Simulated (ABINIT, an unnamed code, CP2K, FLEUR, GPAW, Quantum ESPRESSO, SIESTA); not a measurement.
# Code comparison for PNO (I2_12_12_1, 6 atoms in the cell)

Self-consistent single point, at a second geometry (lattice scaled by 0.98). First geometry:

```
CELL_PARAMETERS angstrom
     -2.22378     2.38856     3.50218
      2.22378    -2.38856     3.50218
      2.22378     2.38856    -3.50218
ATOMIC_POSITIONS crystal
  P  0.61083 0.86083 0.75000
  P  0.88917 0.63917 0.25000
  N  0.75000 0.89204 0.14204
  N  0.25000 0.60796 0.35796
  O  0.87288 0.75000 0.62288
  O  0.62712 0.25000 0.87712
```

Shared settings, as the unnamed code writes them: kpoints.mp_grid.grid = 5 5 5; scf.occupations.method = fixed. Potentials and cutoffs stand in the table.

```json
[
 {"code": "CP2K", "model": "LDA (Pade form), GPW, DZVP-MOLOPT-SR-GTH basis, GTH-PADE potentials (GTH_POTENTIALS)", "ΔF from the first geometry (meV/atom)": "33.8", "pressure (GPa)": "14.90", "largest force (eV/Å)": "1.178", "gap on the mesh (eV)": "5.418", "cutoff": "grid 450 Ry"},
 {"code": "unnamed code", "model": "LDA (PW92), PAW files made with PBE", "ΔF from the first geometry (meV/atom)": "31.0", "pressure (GPa)": "13.98", "largest force (eV/Å)": "1.181", "gap on the mesh (eV)": "5.318", "cutoff": "default"},
 {"code": "GPAW", "model": "LDA (Perdew-Wang 92), GPAW PAW datasets LDA (gpaw-data 1.0.1)", "ΔF from the first geometry (meV/atom)": "45.0", "pressure (GPa)": "–", "largest force (eV/Å)": "1.444", "gap on the mesh (eV)": "5.301", "cutoff": "950 eV"},
 {"code": "ABINIT", "model": "LDA (PW92), norm-conserving pseudopotentials (PseudoDojo nc-sr-04 LDA standard)", "ΔF from the first geometry (meV/atom)": "24.1", "pressure (GPa)": "12.65", "largest force (eV/Å)": "1.015", "gap on the mesh (eV)": "5.338", "cutoff": "84 Ry"},
 {"code": "SIESTA", "model": "LDA PW92, numerical atomic orbitals DZP, PseudoDojo LDA standard norm-conserving potentials (rewritten from UPF to PSML)", "ΔF from the first geometry (meV/atom)": "42.6", "pressure (GPa)": "17.04", "largest force (eV/Å)": "1.701", "gap on the mesh (eV)": "5.175", "cutoff": "grid 350 Ry"},
 {"code": "Quantum ESPRESSO", "model": "LDA (PZ), GBRV 1.5 ultrasoft (LDA) pseudopotentials", "ΔF from the first geometry (meV/atom)": "35.2", "pressure (GPa)": "15.32", "largest force (eV/Å)": "1.230", "gap on the mesh (eV)": "5.310", "cutoff": "40 Ry"},
 {"code": "FLEUR", "model": "LDA (Perdew-Zunger), all-electron FLAPW (FLEUR), scalar-relativistic valence", "ΔF from the first geometry (meV/atom)": "42.6", "pressure (GPa)": "–", "largest force (eV/Å)": "1.250", "gap on the mesh (eV)": "5.312", "cutoff": "Kmax 4.7 1/bohr"}
]
```

For the unnamed code (by 0.4 GPa) the energy change implies a higher mean pressure, against the two pressures, than for the other programs: a sign of finite-basis (Pulay) stress.

Size of the force on each atom (eV/Å): Sizes of forces hide their directions.

```json
[
 {"code": "CP2K", "P1": "0.102", "P2": "0.102", "N3": "1.178", "N4": "1.178", "O5": "1.111", "O6": "1.111"},
 {"code": "unnamed code", "P1": "0.267", "P2": "0.267", "N3": "1.181", "N4": "1.181", "O5": "0.903", "O6": "0.903"},
 {"code": "GPAW", "P1": "0.111", "P2": "0.111", "N3": "1.444", "N4": "1.444", "O5": "1.210", "O6": "1.210"},
 {"code": "ABINIT", "P1": "0.337", "P2": "0.337", "N3": "1.015", "N4": "1.015", "O5": "0.753", "O6": "0.753"},
 {"code": "SIESTA", "P1": "0.122", "P2": "0.121", "N3": "1.701", "N4": "1.701", "O5": "1.356", "O6": "1.355"},
 {"code": "Quantum ESPRESSO", "P1": "0.261", "P2": "0.261", "N3": "1.230", "N4": "1.230", "O5": "0.989", "O6": "0.989"},
 {"code": "FLEUR", "P1": "0.260", "P2": "0.260", "N3": "1.250", "N4": "1.250", "O5": "0.945", "O6": "0.945"}
]
```

A dash marks a value that a program does not give, or that is left out as unsure.

Gaps are read on the mesh.

The spread over the programs that give each value: ΔF from the first geometry within 20.9 meV/atom; pressure within 4.39 GPa; largest force within 0.686 eV/Å; gap on the mesh within 0.243 eV.

CP2K and SIESTA use small atom-centred bases, whose incompleteness enters pressures, forces and empty levels differently from a plane-wave cutoff. FLEUR treats all electrons, but the usual bases taken here (sphere radii, linearisation, local orbitals, empty states) were not tested for convergence, so the values are no reference for the others. The unnamed code's pressure is given at a fixed set of plane waves, as the other plane-wave codes print theirs; with its correction for the finite basis it is 14.46 GPa (the shift of 0.49 GPa shows how far the cutoff is from converged). The pressure of GPAW is left out: its cutoff lies under the one at which its stress was checked. The same LDA comes in different parametrisations, which differ slightly. In the gap, SIESTA (by 0.139) lies more than 0.12 eV from the median of the plane-wave programs.

The starting cell comes from a database of computed structures (which also holds hypothetical and non-ambient phases and stackings), without a prior relaxation at this level. For this run, on top of that: lattice scaled by 0.98.

Keys are those of the unnamed code.
